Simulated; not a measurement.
**Pd: response to strain**

Take Pd in the fcc (Cu type) structure (space group Fm-3m, No. 225; a = 3.945 Å; relaxed with 0.1 eV smearing) as the base. Axes: x, y, z lie along the cube axes.

Strains are applied to the cell and any free atomic positions relax; under biaxial strain the out-of-plane vector relaxes too.

Level of theory: PBE, no SOC.

Notes on the quantities. energy relative to the base: free energy F; pressure: mean of the normal stresses, compression positive.

```tsv
change	energy relative to the base	pressure	space group	shortest interatomic distance
base	0 meV/atom	0.0 GPa	Fm-3m (No. 225)	2.790 Å
biaxial strain −3.05 %, plane normal [001], relaxed out of plane	+14 meV/atom	3.6 GPa	I4/mmm (No. 139)	2.705 Å
biaxial strain +0.80 %, plane normal [001], relaxed out of plane	+0.8 meV/atom	-0.6 GPa	I4/mmm (No. 139)	?
biaxial strain +0.90 %, plane normal [001], relaxed out of plane	+1.0 meV/atom	-0.7 GPa	I4/mmm (No. 139)	2.784 Å
biaxial strain +4.48 %, plane normal [001], relaxed out of plane	+18 meV/atom	?	I4/mmm (No. 139)	2.762 Å
biaxial strain −0.95 %, plane normal [110], relaxed out of plane	?	1.5 GPa	Immm (No. 71)	2.763 Å
biaxial strain +3.51 %, plane normal [110], relaxed out of plane	+29 meV/atom	-5.5 GPa	Immm (No. 71)	2.713 Å
uniaxial strain ε_xx = −4.12 %	+18 meV/atom	7.9 GPa	I4/mmm (No. 139)	2.733 Å
uniaxial strain ε_xx = −2.78 %	+7.9 meV/atom	5.1 GPa	I4/mmm (No. 139)	2.751 Å
uniaxial strain ε_yy = −4.16 %	+18 meV/atom	8.0 GPa	I4/mmm (No. 139)	2.732 Å
```

Problem. Complete the table.

Solution. 
- biaxial strain +0.80 %, plane normal [001], relaxed out of plane, shortest interatomic distance: 2.785 Å
- biaxial strain +4.48 %, plane normal [001], relaxed out of plane, pressure: -2.4 GPa
- biaxial strain −0.95 %, plane normal [110], relaxed out of plane, energy relative to the base: +2.1 meV/atom

A biaxial case was relaxed in a doubled cell and then solved in the primitive one. No phonon test of stability was made. All final runs are without spin polarisation. Pd lies near a magnetic instability that expansion can trigger; it was not tested.
